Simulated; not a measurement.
**Effective masses and thermopower of CdTe under load (space group P6_3mc)**

Data:

```
CELL_PARAMETERS angstrom
      4.51391     0.00000     0.00000
     -2.25696     3.90916     0.00000
      0.00000     0.00000     7.41534
ATOMIC_POSITIONS crystal
  Cd 0.33333 0.66667 0.00056
  Cd 0.66667 0.33333 0.50056
  Te 0.33333 0.66667 0.37444
  Te 0.66667 0.33333 0.87444
```

Computed with PBEsol with spin-orbit coupling, rigid bands (plane waves, PAW). Condition of this run: hydrostatic pressure 2 GPa (the target of the relaxation). How the cell was made: cell and atoms relaxed with PBEsol, then loaded as said.

| Property | Result |
|---|---|
| band gap | 0.55 eV |
| electron conductivity mass (300 K, dilute) | 0.071 (x), 0.071 (y), 0.063 (z) mₑ |
| hole conductivity mass (300 K, dilute) | 0.46 (x), 0.46 (y), 0.90 (z) mₑ |
| effective density of states N_c (300 K) | 4.0e17 cm⁻³ |
| effective density of states N_v (300 K) | 8.7e18 cm⁻³ |
| density-of-states mass, electrons | 0.063 mₑ |
| density-of-states mass, holes | 0.49 mₑ |
| Seebeck coefficient, n-type 1e19 cm⁻³, 300 K | -49 μV/K |
| Seebeck coefficient, p-type 1e19 cm⁻³, 300 K | 249 μV/K |
| best p-type power factor at 300 K for τ = 10 fs (best axis; densities from 1e16 to 1e21 cm⁻³ tried, whether or not they can be reached) | 5.1 μW/(cm·K²) at 1e20 cm⁻³ |

Rigid bands; masses and Seebeck coefficients take one relaxation time τ for all states and one kind of carrier; polarons and phonon drag are left out.

CdTe under load (space group P6_3mc) is not the form stable at room temperature and pressure; it is a metastable, high-pressure, high- or low-temperature or hypothetical form.
